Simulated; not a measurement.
Consider a (001) superlattice of 1 layers of MgO and 13 of ScN (both in the rock salt type), in-plane lattice that of ScN; the cell holds Mg1O1Sc13N13.

Computed with PBE (plane waves to 420 eV, PAW). Spin–orbit coupling is left out; PBE gaps are too small against experiment. Its k-point mesh 10×10×1, Fermi–Dirac width 0.01 eV.

**Question.** Predict its period and gap.

**Answer.** 
```
Property                                                                    Value
------------------------------------------------------------------  -------------
period                                                                    31.42 Å
in-plane lattice vector                                                   3.190 Å
PBE gap of the superlattice over the mesh and listed points off it  under 0.05 eV
```
